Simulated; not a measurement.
Consider MoTe2 (space group P6_3/mmc, No. 194; layered, stacked along the Cartesian z axis).

```yaml
crystal:
  lattice:
    - [3.43402, 0.00000, 0.00000]
    - [-1.71701, 2.97395, 0.00000]
    - [0.00000, 0.00000, 13.32941]
  atoms:
    - { symbol: Te, position: [0.66667, 0.33333, 0.38621] }
    - { symbol: Te, position: [0.33333, 0.66667, 0.88621] }
    - { symbol: Te, position: [0.33333, 0.66667, 0.61379] }
    - { symbol: Te, position: [0.66667, 0.33333, 0.11379] }
    - { symbol: Mo, position: [0.66667, 0.33333, 0.75000] }
    - { symbol: Mo, position: [0.33333, 0.66667, 0.25000] }
```

Cartesian axes are those of the cell as printed.

Level of theory: PBEsol-D3(BJ), no spin-orbit coupling.

Strains are applied to the cell and any free atomic positions relax.

One change was made to it. Results:

| quantity | base | after |
|---|---|---|
| band gap | 0.33 eV | 0.38 eV |
| smallest direct gap | 0.79 eV | 0.81 eV |
| energy relative to the base (free energy F) | 0 meV/atom | +0.3 meV/atom |

Task: Name the change that was made.
(A) uniaxial strain ε_zz = +0.60 %
(B) uniaxial strain ε_zz = +1.80 %
(C) uniaxial strain ε_zz = +1.20 %
(D) uniaxial strain ε_zz = +2.40 %
(E) uniaxial strain ε_zz = +3.00 %

Result: A, uniaxial strain ε_zz = +0.60 %. For comparison, the band gap in the other runs: uniaxial strain ε_zz = +3.00 % gives 0.60 eV; uniaxial strain ε_zz = +1.20 % gives 0.44 eV; uniaxial strain ε_zz = +1.80 % gives 0.49 eV; uniaxial strain ε_zz = +2.40 % gives 0.55 eV.

Spin-orbit coupling, missing from the scalar runs, can matter with Te. Stability against distortions was not tested.
